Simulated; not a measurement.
Base system: PbSe in the rock salt structure (space group Fm-3m, No. 225; a = 6.178 Å). Axes: x, y, z lie along the cube axes.

Method: DFT with r2SCAN, PAW potentials and a 500 eV plane-wave cutoff, no SOC, earlier PAW set.

Base values:

Band gap: 0.67 eV
Shortest interatomic distance: 308.9 pm

One thing is altered: biaxial strain +0.67 %, plane normal [111], relaxed out of plane (Cartesian); in-plane vectors clamped, the third vector and the atoms free.

Problem. What happens to the energy relative to the base, band gap and shortest interatomic distance?

Solution. The energy increases by 0.6 meV/atom; the band gap falls by 0.07 eV (0.67 eV → 0.60 eV); the shortest interatomic distance grows by 0.66 pm, from 308.9 pm to 309.5 pm.

With Pb present, leaving out spin-orbit coupling can change the band edges. Stability against distortions was not tested.
